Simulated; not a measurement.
The reference is Ru in the hcp (Mg type) structure (space group P6_3/mmc, No. 194; a = 2.722 Å, c = 4.294 Å; relaxed with 0.1 eV smearing). Axes: x lies along a and z along c of the hexagonal cell.

All numbers come from plane-wave PAW DFT at the PBE level (unnamed code 420 eV), spin-orbit coupling left out, earlier PAW set.

For the base:

The volume per atom is 13.77 Å³.

It is then changed as follows: uniaxial stress, 5 GPa tension along x; all other stress components relax to zero.

Q: What does the calculation give for the mean lateral Poisson ratio after the change?

A: The mean lateral Poisson ratio amounts to 0.23.

Q: Estimate the effect on the volume per atom.

A: The volume per atom rises by 0.08 Å³, from 13.77 Å³ to 13.85 Å³.

Load acts through the strain it causes; cell and atoms are relaxed under it. Beyond what the load breaks, stability against distortions was not tested. The final runs are not spin-polarised.
